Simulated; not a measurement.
An input (DFT with r2SCAN, PAW potentials and a 500 eV plane-wave cutoff, no SOC):

Input:
```yaml
crystal:
  lattice:
    - [4.575729413, 0, 0]
    - [-2.2878647065, 3.9626979125, 0]
    - [0, 0, 5.3548202289]
  atoms:
    - { symbol: Cd, position: [0.6666666667, 0.3333333333, 0.25] }
    - { symbol: Cd, position: [0.3333333333, 0.6666666667, 0.75] }
    - { symbol: W, position: [0.6666666667, 0.3333333333, 0.75] }
    - { symbol: W, position: [0.3333333333, 0.6666666667, 0.25] }
basis: { ecutwfc: 500, ecutrho_ratio: 4, xc_grid: 4, fft_grid_basis: typed }
kpoints: { mp_grid: { grid: [12, 12, 9] } }
hamiltonian:
  xc: r2scan
  dispersion: none
  pseudopotentials: { kind: paw }
scf: { occupations: { method: fermi_dirac, width: 0.05 }, convergence: { dr2_threshold: 0.0000000004 } }
output: { forces: true, stress: true }
checkpoint: { write: state.ck, write_every: 1000 }
```

### Question
Which symmetry and how many k-points will the program report, and about how many plane waves at Γ?

### Answer
Space group P63/mmc (ITA 194) with 24 operations, k-points 95 of 1296, and 2485 plane waves at Γ.

Relaxations started from symmetric cells, and stability against distortions was not tested. The final runs are not spin-polarised. The cell is CdS, after this change: S → W; the result is a hypothetical phase, not in the database extracts checked. CdW (to P6_3/mmc) changed shape or symmetry markedly on relaxing and may have left the parent's structure type.
